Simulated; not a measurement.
Consider a (110) superlattice of 13 layers of GaN and 1 of VN (both in the rock salt type), in-plane lattice that of MgO; the cell holds Ga13N14V1 (GaN held in this type, which need not be the stable form).

Method: PBE (plane waves to 420 eV, PAW). No spin–orbit coupling; the runs are not spin-polarised. Its k-point mesh 12×9×2, Fermi–Dirac width 0.05 eV.

**Question.** Predict its period.

**Answer.** 
```
Item                                                                                    Value
----------------------------------------------------------------------  ---------------------
period                                                                                21.23 Å
in-plane lattice vector                                                               3.008 Å
strain of bulk GaN held on this lattice, in plane and along the normal  -0.34 %, then +0.15 %
strain of bulk VN held on this lattice, in plane and along the normal   +3.33 %, then -2.40 %
```
